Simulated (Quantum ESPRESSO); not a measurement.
# One base run on AlN (P6_3mc, 8 atoms in the cell) and variants with one or two settings moved

```xyz
8
Lattice="3.2254 0.0000 0.0000 -1.6127 2.7933 0.0000 0.0000 0.0000 10.5591" Properties=species:S:1:pos:R:3 pbc="T T T"
Al     0.0000     0.0000     0.0000
Al     0.0000     0.0000     5.2796
Al     1.6127     0.9311     7.9212
Al     0.0000     1.8622     2.6417
N      0.0000     0.0000     8.5757
N      0.0000     0.0000     3.2961
N      1.6127     0.9311     5.9478
N      0.0000     1.8622     0.6683
```

Base run A: PBE, GBRV 1.5 ultrasoft (PBE) pseudopotentials in Quantum ESPRESSO, self-consistent single point.

Its settings: ecutwfc = 40 Ry; ecutrho = 200 Ry; occupations = smearing; smearing = fd; degauss = 0.0036749 Ry; potentials = {Al: al_pbe_v1.uspp.F.UPF, N: n_pbe_v1.2.uspp.F.UPF}; K_POINTS = automatic 12 12 3 0 0 0; conv_thr = 1e-08 Ry; mixing_beta = 0.7.

The starting cell was generated: these elements placed on a structure prototype, without a prior relaxation; it need not be a known phase or ordering of this composition. Its lattice was rescaled by a random factor within 2.5 % of one. In the base run, with a pressure of about -17 GPa the cell is away from its equilibrium volume at this level.

ΔF is the free energy per atom less that of run A. A dash stands where there is no value to compare (another energy zero or no entropy term, no result, no spin, no clean gap, or a mesh too coarse for one). Total energies depend on the potentials, the functional and any Hubbard or dispersion term, so they are compared only between runs that share all of them.

| run | change | ΔF (meV/atom) | pressure (GPa) | largest force (eV/Å) | gap on the mesh (eV) | k-points |
|---|---|---|---|---|---|---|
| A | base | 0.00 | -16.67 | 0.251 | 3.105 | 38 |
| B | nosym: default → true | 0.00 | -16.67 | 0.251 | 3.105 | 218 |
| C | ecutwfc: 40 Ry → 28 Ry; ecutrho: 200 Ry → 140 Ry | 90.0 | -24.11 | 0.246 | 3.077 | 38 |
| D | input_dft: default → rvv10 [rVV10] | – | -14.93 | 0.227 | 3.116 | 38 |
| E | conv_thr: 1e-08 Ry → 0.00073 Ry | 0.50 | -14.42 | 0.254 | 3.122 | 38 |
| F | conv_thr: 1e-08 Ry → 1e-07 Ry | 0.00 | -16.67 | 0.251 | 3.105 | 38 |
| G | mixing_ndim: default → 16 | 0.00 | -16.67 | 0.251 | 3.105 | 38 |

Run D against A: The pressure goes from -16.67 to -14.93 GPa, the largest force goes from 0.251 to 0.227 eV/Å and the gap on the mesh goes from 3.105 to 3.116 eV.

Run C against A: The free energy rises by 90.0 meV/atom, the pressure goes from -16.67 to -24.11 GPa, the largest force hardly changes (0.251 to 0.246 eV/Å) and the gap on the mesh goes from 3.105 to 3.077 eV.
